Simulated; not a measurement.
## tetragonal BaTiO3 (0 0 1) on germanium (0 0 1) (film strained to the substrate, started from cuts of the bulks and a machine-learned relaxation; metallic at this level, with no gap by band count; slabs Ge12 and Ba3Ti3O9)

A periodic stack without vacuum, tetragonal BaTiO3 (0 0 1) on germanium (0 0 1) (film strained to the substrate, started from cuts of the bulks and a machine-learned relaxation; metallic at this level, with no gap by band count; slabs Ge12 and Ba3Ti3O9): substrate slab Ge12, film Ba3Ti3O9, surface cells [[1, 0], [1, 1]] and [[0, 1], [-1, 0]], film strained by +2.2 and +2.2 %, outermost planes Ge/Ge and OTi/BaO as cut, which need not be the usual terminations.

The start was prepared with a machine-learned potential, and the result is one local minimum, with the in-plane cell held and forces under 0.04 eV/Å; the film can end far from its bulk form.

These are PBE (plane waves to 420 eV, PAW) values and carry that method's errors. No spin–orbit coupling; PBE gaps are too small against experiment, and bulk germanium has none at this level. Its k-point mesh 6×6×1, Fermi–Dirac width 0.05 eV.

- interface area: 16.6 Å²
- period: 30.94 Å
- heights between the nearest atoms of the two slabs at the two interfaces: 1.83 and 3.09 Å
- Ge–Ti contacts across the interfaces within 1.22 times the sum of covalent radii: 3, mean 3.07 Å
- Ba–Ge contacts across the interfaces within 1.22 times the sum of covalent radii: 2, mean 3.70 Å
- Ge–O contacts across the interfaces within 1.22 times the sum of covalent radii: 1, mean 2.05 Å
- two interfaces: unlike, so that offsets are their mean
- spin-polarised check at this geometry: the starting moment mostly decays, leaving 0.17 μB per cell, with the energy unchanged to within 0.01 eV
- slope of the mean potential energy in the substrate: -2.1 MV/cm × e

```xyz
27
Lattice="4.0723 0.0008 -0.0741 0.0009 4.0719 0.0910 -1.2544 -0.6517 30.9600" Properties=species:S:1:pos:R:3 pbc="T T T"
Ge    -0.2395     0.0296     2.9938
Ge     1.7683     0.1152     1.4802
Ge     1.8562     2.0028     5.9053
Ge    -0.2073     2.0353     4.4930
Ge    -0.1260    -0.1017     8.7843
Ge     1.8830    -0.0648     7.2928
Ge     1.9635     1.8846    11.6749
Ge    -0.0992     1.9025    10.2618
Ge    -0.0184    -0.3151    14.5502
Ge     1.9914    -0.1823    13.0629
Ge     2.0674     2.8229    17.1467
Ge     0.0104     1.6786    16.0848
Ba     2.1580     3.8809    21.1957
Ti     0.0726     1.9645    19.2451
O      0.0932     1.7584    21.0517
O      0.0698     3.7690    19.1796
O      2.1016     1.8754    18.9589
Ba     2.2867    -0.2565    25.2183
Ti     0.2536     1.8706    23.3064
O      0.1812     1.7153    25.1290
O      0.1235    -0.3390    23.0961
O      2.1193     1.7466    23.0960
Ba     2.4243    -0.3069    29.3190
Ti     0.3518     1.7899    27.4107
O      0.2606     1.6407    29.1968
O      0.2347    -0.3854    27.2124
O      2.2400     1.6810    27.2309
```
